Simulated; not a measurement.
Competing hops of interstitial Li in Nb2O5 (C2/c), charge state +1

Defect migration in Nb2O5 (C2/c): interstitial Li, charge state +1. Method: PBE, PAW (plane waves to 420 eV).

112-site cell at the relaxed PBE lattice, the Γ point alone, smearing 0.01 eV, spin-restricted, no finite-size correction. No zero-point or tunnelling terms. The charge state is imposed; whether it is stable for some Fermi level was not computed. Sites that were not tried may lie lower.

Barriers: single points on a 2×2×2 k-point mesh shifted by half a step at the bands' geometries.

```json
[
 {"Route": "a direct jump of one Li atom", "Start site over the lowest site run (eV)": "0.00", "Hop (Å)": "1.29", "Forward barrier (eV)": "0.08", "Backward barrier (eV)": "0.08", "Neighbours at the start": "O at 1.96, 2 O at 1.97, O at 2.08, O at 2.35, O at 2.50 Å", "Neighbours at the saddle": "3 O at 1.89 Å", "Saddle order": "not checked, on a symmetry element", "Forward, on the band's own sampling (eV)": "0.08"},
 {"Route": "a direct jump of one Li atom", "Start site over the lowest site run (eV)": "0.00", "Hop (Å)": "2.95", "Forward barrier (eV)": "1.14", "Backward barrier (eV)": "1.14", "Neighbours at the start": "O at 1.96, 2 O at 1.97, O at 2.08, O at 2.35, O at 2.50 Å", "Neighbours at the saddle": "2 O at 1.75, 2 O at 2.11 Å", "Saddle order": "not checked, on a symmetry element", "Forward, on the band's own sampling (eV)": "1.16"},
 {"Route": "a direct jump of one Li atom", "Start site over the lowest site run (eV)": "0.00", "Hop (Å)": "3.15", "Forward barrier (eV)": "1.18", "Backward barrier (eV)": "0.12", "Neighbours at the start": "O at 1.96, 2 O at 1.97, O at 2.08, O at 2.35, O at 2.50 Å", "Neighbours at the saddle": "2 O at 1.78, O at 2.00, O at 2.12, O at 2.25 Å", "Saddle order": "not checked", "Forward, on the band's own sampling (eV)": "1.17"}
]
```

Paths come from CI-NEB runs. Of the routes that converged and passed our checks, the lowest saddle point lies 0.081 eV above the lowest of the sites run (a direct jump of one Li atom); other sites, such as split forms, and other routes may lie lower. This 1.29 Å hop only joins two sites of a pair, so repeating it moves Li back and forth; long-range diffusion needs another hop as well, and the others listed have far higher forward barriers. A band can be held on a symmetry element, so unchecked saddle points there may be too high.
